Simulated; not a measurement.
Band structure of MoSe2 (P6_3/mmc, 6 atoms in the cell).

```xyz
6
Lattice="3.3490 0.0000 0.0000 -1.6745 2.9003 0.0000 0.0000 0.0000 13.9927" Properties=species:S:1:pos:R:3 pbc="T T T"
Mo     0.0000     0.0000     3.4982
Mo     0.0000     0.0000    10.4946
Se     0.0000     1.9335     5.1626
Se     1.6745     0.9668     8.8301
Se     1.6745     0.9668    12.1590
Se     0.0000     1.9335     1.8337
```

Computed with PBE, PAW files (plane waves).

Settings: kpoints.mp_grid.grid = 7 7 2; hamiltonian.xc = pbe; hamiltonian.pseudopotentials = {kind: paw} (the program's default PAW files); scf.occupations.method = fixed; kpoints.band_path.npoints = 8.

The starting cell comes from a database of computed structures (which also holds hypothetical and non-ambient phases and stackings), without a prior relaxation at this level. Its lattice was rescaled by a random factor within 2.5 % of one.

Task: Predict the gap along the standard path and the places of the band edges.

Result: The gap along the path is 1.14 eV, from Γ to K; the smallest direct gap on it is 1.37 eV. Another conduction valley lies within 0.1 eV, so the order of the valleys is not sure.

Levels in eV from the top of the valence band on the path, bands 43 to 50:
| point | 43 | 44 | 45 | 46 | 47 | 48 | 49 | 50 |
|---|---|---|---|---|---|---|---|---|
| Γ | -1.41 | -1.13 | -0.70 | 0.00 | 2.50 | 2.50 | 2.56 | 2.56 |
| M | -1.00 | -1.00 | -0.92 | -0.79 | 1.56 | 1.58 | 1.98 | 2.01 |
| K | -2.29 | -2.29 | -0.23 | -0.23 | 1.14 | 1.15 | 2.36 | 2.36 |
| A | -1.41 | -1.41 | -0.19 | -0.19 | 2.53 | 2.53 | 2.53 | 2.53 |
| L | -0.96 | -0.96 | -0.86 | -0.86 | 1.57 | 1.57 | 1.98 | 1.98 |
| H | -2.28 | -2.28 | -0.22 | -0.22 | 1.15 | 1.15 | 2.26 | 2.26 |

Keys are those of the program.
